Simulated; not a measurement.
# Carrier properties of InP under load (space group P6_3mc)

Consider the following.

```
InP
1.0
    4.07429     0.00000     0.00000
   -2.03715     3.52844     0.00000
    0.00000     0.00000     6.69600
In P
2 2
Direct
  0.33333   0.66667   0.00045
  0.66667   0.33333   0.50045
  0.33333   0.66667   0.37455
  0.66667   0.33333   0.87455
```

The numbers are results of r2SCAN with spin-orbit coupling, rigid bands (plane waves, PAW), not measurements. Condition of this run: hydrostatic pressure of 4 GPa (compression positive) (the target of the relaxation). How the cell was made: cell and atoms relaxed with PBEsol, then loaded as said.

```
Quantity                                                                                                                                                              Value
---------------------------------------------------------------------------------------------------------------------------------------  ----------------------------------
band gap                                                                                                                                                            1.48 eV
electron conductivity mass (300 K, dilute)                                                                                               0.124 (x), 0.124 (y), 0.098 (z) mₑ
hole conductivity mass (300 K, dilute)                                                                                                      0.64 (x), 0.64 (y), 1.00 (z) mₑ
effective density of states N_c (300 K)                                                                                                                         9.4e17 cm⁻³
effective density of states N_v (300 K)                                                                                                                         1.5e19 cm⁻³
density-of-states mass, electrons                                                                                                                                  0.112 mₑ
density-of-states mass, holes                                                                                                                                       0.71 mₑ
Seebeck coefficient, n-type 1e19 cm⁻³, 300 K                                                                                                                       -78 μV/K
best n-type power factor at 300 K for τ = 10 fs (best axis; densities from 1e16 to 1e21 cm⁻³ tried, whether or not they can be reached)          24 μW/(cm·K²) at 3e20 cm⁻³
Seebeck coefficient, p-type 1e19 cm⁻³, 300 K                                                                                                                       292 μV/K
best p-type power factor at 300 K for τ = 10 fs (best axis; densities from 1e16 to 1e21 cm⁻³ tried, whether or not they can be reached)         6.9 μW/(cm·K²) at 3e20 cm⁻³
```

Rigid bands; masses and Seebeck coefficients take one relaxation time τ for all states and one kind of carrier; polarons and phonon drag are left out. Geometry: cell and atoms relaxed with PBEsol.

InP under load (space group P6_3mc) is not the form stable at room temperature and pressure; it is a metastable, high-pressure, high- or low-temperature or hypothetical form.
